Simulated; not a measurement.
Consider ZnGeP$_{2}$ in the chalcopyrite structure (space group I-42d, No. 122).

```yaml
crystal:
  lattice:
    - [-2.68698, 2.68698, 5.31275]
    - [2.68698, -2.68698, 5.31275]
    - [2.68698, 2.68698, -5.31275]
  atoms:
    - { symbol: Zn, position: [0.00000, 0.00000, 0.00000] }
    - { symbol: Zn, position: [0.75000, 0.25000, 0.50000] }
    - { symbol: Ge, position: [0.50000, 0.50000, 0.00000] }
    - { symbol: Ge, position: [0.25000, 0.75000, 0.50000] }
    - { symbol: P, position: [0.87500, 0.87461, 0.49961] }
    - { symbol: P, position: [0.12539, 0.62500, 0.00039] }
    - { symbol: P, position: [0.37500, 0.37539, 0.50039] }
    - { symbol: P, position: [0.62461, 0.12500, 0.99961] }
```

Cartesian axes are those of the cell as printed.

Method: LDA (PAW, no spin-orbit coupling).

Base values:

* **Gap character**: indirect, Γ → M–S (33 % along)
* **Hole mass**: 0.099 mₑ along c, 0.32 mₑ across (at Γ)

Perturbation: biaxial strain +1.50 %, plane normal [001], relaxed out of plane (Cartesian); in-plane vectors clamped, the third vector and the atoms free.

Question: What happens to the gap character and hole mass?

Answer: The gap character changes from indirect, Γ → M–S (33 % along) to indirect, Γ → Γ–M (25 % along); the hole mass becomes 0.092 mₑ out of plane, 0.31 mₑ in plane (at Γ) (base: 0.099 mₑ along c, 0.32 mₑ across (at Γ)).

Effective masses come from finite differences of ±0.01 Å⁻¹. Gaps are Kohn–Sham eigenvalue differences; semilocal functionals usually give less than the measured gap. Stability against distortions was not tested.
